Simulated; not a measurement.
# Variants of one calculation on Li2MnCoO4 (P-1, 8 atoms in the cell)

```
CELL_PARAMETERS angstrom
      3.01700     0.00000     0.00000
     -0.21658     4.95631     0.00000
     -1.26079    -1.05164     4.80754
ATOMIC_POSITIONS crystal
  Li 0.25802 0.75182 0.50440
  Li 0.74198 0.24818 0.49560
  Mn 0.50000 0.50000 0.00000
  Co 0.00000 0.00000 0.00000
  O  0.59910 0.86546 0.22580
  O  0.40090 0.13454 0.77420
  O  0.15132 0.36004 0.23178
  O  0.84868 0.63996 0.76822
```
Moments meant for the start (each program seeds them in its own way; μB, in the order of the atoms Li Li Mn Co O O O O): 0.0 0.0 4.0 3.0 0.0 0.0 0.0 0.0.

Base run A: the program with PBEsol, default PAW files made with PBE, self-consistent single point.

Its settings: basis.ecutwfc = 420 eV; kpoints.mp_grid.grid = 5 3 3; hamiltonian.xc = pbesol; hamiltonian.pseudopotentials = {kind: paw} (the program's default PAW files); magnetization.spin_polarized = true; scf.occupations.method = gaussian; scf.occupations.width = 0.02 eV.

The starting cell comes from a database of computed structures (which also holds hypothetical and non-ambient phases and stackings), without a prior relaxation at this level. Its lattice was rescaled by a random factor within 2.5 % of one. The moments of Mn and Co start parallel in all runs; an antiparallel start was not tried. In the base run, with a pressure of about -11 GPa the cell is away from its equilibrium volume at this level. In the base run, forces exceed 1 eV/Å. The program's pressure includes its estimate of the finite-basis (Pulay) stress. Without a gap this mesh is coarse (it stands for a supercell whose shortest vector is 15 Å).

ΔF is the free energy per atom less that of run A. 

Runs:
- B: scf.occupations.width: 0.02 eV → 0.8 eV
- C: 1 x 1 x 2 supercell, mesh divided and rounded up; kpoints.mp_grid.grid: 5 3 3 → 5 3 2
- D: parallel starting moments (0 0 0.2 0.15 0 0 0 0 μB)
- E: crystal.symmetry.detect: default → false
- F: scf.mixing.algorithm: default (the program chose MSR1) → broyden; scf.mixing.ndim: default → 1
- G: scf.mixing.preconditioner: default (the program chose Kerker) → none
- H: scf.mixing.algorithm: default (the program chose MSR1) → broyden; scf.mixing.beta: default → 0.3

```
run  ΔF (meV/atom)  pressure (GPa)  largest force (eV/Å)  size of the net moment (μB/atom)  k-points  valence electrons
---  -------------  --------------  --------------------  --------------------------------  --------  -----------------
A             0.00          -11.35                 1.106                              0.50        23                 62
B            -70.8           -9.19                 0.784                              0.24        23                 62
C            -1.39          -11.81                 1.157                              0.00        16                124
D             0.17          -11.77                 1.139                              0.43        23                 62
E             0.00          -11.35                 1.106                              0.50        23                 62
F             0.00          -11.35                 1.106                              0.50        23                 62
G             0.17          -11.77                 1.139                              0.43        23                 62
H             0.00          -11.35                 1.106                              0.50        23                 62
```

Run C against A: The free energy falls by 1.4 meV/atom, the pressure goes from -11.35 to -11.81 GPa, the largest force goes from 1.106 to 1.157 eV/Å and the size of the net moment goes from 0.50 to 0.00 μB/atom. Though started parallel, run C ended in another magnetic state, without a net moment, and its mesh is effectively denser along the doubled axis, so these changes are not an effect of the cell's size as such.

Run D against A: The free energy stays essentially unchanged (within 1 meV/atom), the pressure goes from -11.35 to -11.77 GPa, the largest force goes from 1.106 to 1.139 eV/Å and the size of the net moment goes from 0.50 to 0.43 μB/atom. Runs D and G ended in a different magnetic solution from A, slightly higher in energy.

Keys are those of the program.
